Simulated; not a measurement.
Functionals compared on H on the 1x1 (111) surface of fcc Pd, one in a 2x2 cell, started at the site 'bridge Pd-Pd (span 2.8 Å)', in the program (plane waves, PAW). The structure was relaxed with PBE; the other rows are single points on it, each with its references at the same level. Cutoff 420 eV (500 eV for r2SCAN).

Set-up: 17 atoms, 6.8 Å thick at the start under the adsorbate (thin: gaps and levels are the slab's own); mesh 6x6x1; 0.1 eV smearing; dipole correction on; 8 atoms held, the rest relaxed; symmetry of the start imposed; no spin, no spin-orbit, no U, no dispersion correction. At the end it is bonded to 3 Pd. In PBE it is, or lies within 0.03 eV of, the lowest of the starts that converged. These notes are the PBE run's. Adsorption energies are against ½ H2(g). A negative adsorption energy means that the adsorbate is more stable on the surface than in its reference.

```tsv
functional	adsorption energy (eV)	work function of the top face (eV)	change of the work function (eV)	rough cost of the single point
PBE	-0.62	5.32	0.08	–
RPBE	-0.45	5.14	0.10	about 90 core-seconds (a rough figure)
r2SCAN	(withheld)	(withheld)	(withheld)	about 5 core-minutes (a rough figure)
```

Task: Complete the blanks.

Result: 
- r2SCAN, adsorption energy (eV): -0.70
- r2SCAN, work function of the top face (eV): 5.35
- r2SCAN, change of the work function (eV): 0.13

The program is a first-principles code.
